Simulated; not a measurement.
Be_Si in 4H silicon carbide: one set of geometries, relaxed with PBE, evaluated (PAW, plane waves to 420 eV, 500 eV under r2SCAN) with PBE, r2SCAN.

Cell and caveats: 96-site cell; 2×2×2 shifted k-points; start: the Si(k) site; charged states image-corrected; energies good to tenths of an eV; flagged in the runs: a host whose relaxation on this sampling wasn't shown to rest.

| quantity | PBE | r2SCAN |
|---|---|---|
| host gap (eV) | 2.23 | 2.59 |
| ε(−1/−2) above the VBM (eV) | 0.68 | 0.73 |
| largest moment on one atom at charge −1 (μB) | 0.10 | 0.13 |

PBE narrows the gap by 0.36 eV against r2SCAN, the highest level run, and puts the ε(−1/−2) level 0.05 eV closer to the valence-band maximum, a shift smaller than the accuracy of these energies.

The program is a code for electronic structure.
